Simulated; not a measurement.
**Several settings converged on the (110) slab of AlSb (cut from a parent of space group no. 216; 8 atoms in the cell)**

```
CELL_PARAMETERS angstrom
      6.12158     0.00000     0.00000
      0.00000     4.32861     0.00000
      0.00000     0.00000    20.49289
ATOMIC_POSITIONS crystal
  Al 0.00000 0.25000 0.44719
  Al 0.50000 0.75000 0.34158
  Al 0.00000 0.25000 0.65842
  Al 0.50000 0.75000 0.55281
  Sb 0.25000 0.25000 0.34158
  Sb 0.75000 0.75000 0.44719
  Sb 0.25000 0.25000 0.55281
  Sb 0.75000 0.75000 0.65842
```

Base method: PBE (plane waves, PAW).

Base settings: basis.ecutwfc = 30.9 Ry; kpoints.mp_grid.grid = 4 5 1; hamiltonian.xc = pbe; hamiltonian.pseudopotentials = {kind: paw} (the program's default PAW files); scf.occupations.method = fermi_dirac; scf.occupations.width = 0.0007 Ry.

The count of work is k-points × plane waves × bands × iterations; it is no time. Core times come from one kind of shared machine, to one figure; runs under 30 s give none.

**The vacuum**

The mesh stays at the base's, so the ladder's end is converged at best in this setting alone.

Only quantities that move along the ladder and can be compared are tabulated.

```tsv
vacuum between outermost atoms (Å)	free energy less the last step's (meV/atom)	largest difference of a force vector from the last step's (eV/Å)	gap on the mesh (eV)	count of work / last
3.0	-133.30	1.737	0.832	0.26
4.0	-9.55	0.428	0.516	0.29
5.0	4.51	0.103	0.522	0.31
6.0	1.48	0.033	0.543	0.34
7.0	0.26	0.011	0.555	0.37
8.0	0.00	0.003	0.562	0.40
10.0	-0.01	0.000	0.565	0.45
12.0	0.00	0.000	0.565	0.51
14.0	0.00	0.000	0.565	0.56
17.0	0.00	0.000	0.565	0.64
20.0	0.00	0.000	0.565	0.73
25.0	0.00	0.000	0.565	0.86
30.0	0.00	0.000	0.565	1.0
```

Smallest vacuum between outermost atoms (Å) that holds the gap on the mesh within 0.02 eV of the last step, with all finer ones: 7.0, at 0.37 of the last step's count of work; the step before is off by 0.022 eV.

Smallest vacuum between outermost atoms (Å) that holds the forces within 0.02 eV/Å of the last step, with all finer ones: 7.0, at 0.37 of the last step's count of work; the step before is off by 0.033 eV/Å.

Smallest vacuum between outermost atoms (Å) that holds the free energy within 2 meV/atom of the last step, with all finer ones: 6.0, at 0.34 of the last step's count of work; the step before is off by 4.5 meV/atom.

**The plane-wave cutoff**

The mesh stays at the base's, so the ladder's end is converged at best in this setting alone.

Only quantities that move along the ladder and can be compared are tabulated.

```tsv
basis.ecutwfc	free energy less the last step's (meV/atom)	largest difference of a force vector from the last step's (eV/Å)	count of work / last
15.4 Ry	3530.45	0.190	0.12
18.4 Ry	627.07	0.037	0.16
21.7 Ry	84.19	0.030	0.21
26.1 Ry	5.01	0.003	0.28
30.9 Ry	0.98	0.000	0.36
37.1 Ry	0.14	0.000	0.47
46.3 Ry	0.06	0.000	0.65
61.7 Ry	0.00	0.000	1.0
```

Coarsest basis.ecutwfc that holds the forces within 0.02 eV/Å of the last step, with all finer ones: 26.1 Ry, at 0.28 of the last step's count of work; the step before is off by 0.030 eV/Å.

Coarsest basis.ecutwfc that holds the free energy within 2 meV/atom of the last step, with all finer ones: 30.9 Ry, at 0.36 of the last step's count of work; the step before is off by 5.0 meV/atom.

**The depth of the relaxed slab**

On the (110) slab of AlSb (cut from a parent of space group no. 216; 4 atoms in the cell), and deeper slabs.

In this ladder: relax = atoms; relax.f_tol = 0.02 eV/Å.

Surface energy = (E_slab − N e_bulk)/2A, with e_bulk from the bulk crystal on its finest mesh (195 k-points); errors per atom of slab and bulk, whose meshes differ, grow with N.

The mesh stays at the base's, so the ladder's end is converged at best in this setting alone.

Only quantities that move along the ladder and can be compared are tabulated.

| atoms | surface energy (J/m²) | gap on the mesh (eV) | relaxation steps | core time / last (rough) |
|---|---|---|---|---|
| 4 | 0.445 | 1.306 | 6 | 0.1 |
| 12 | 0.530 | 0.631 | 6 | 0.4 |
| 16 | 0.528 | 0.680 | 6 | 1 |
| 20 | 0.525 | 0.705 | 6 | 1 |

Smallest size that holds the surface energy within 0.02 J/m² of the last step, with all finer ones: 12, at about 0.4 of the last step's time; the step before is off by 0.080 J/m².

Smallest size that holds the gap on the mesh within 0.1 eV of the last step, with all finer ones: 12, at about 0.4 of the last step's time; the step before is off by 0.60 eV.

On the base run: the starting cell has typed, rounded lattice constants, without a prior relaxation at this level. The slab is cut from that crystal, and its faces are unrelaxed. Its lattice was rescaled by up to half a per cent. Spin-orbit coupling is off. In the base run, forces exceed 1 eV/Å.

Left out of this page: 1 run of the series outside the window shown, repeating another row's setting, or not comparable.

Keys are those of the program.
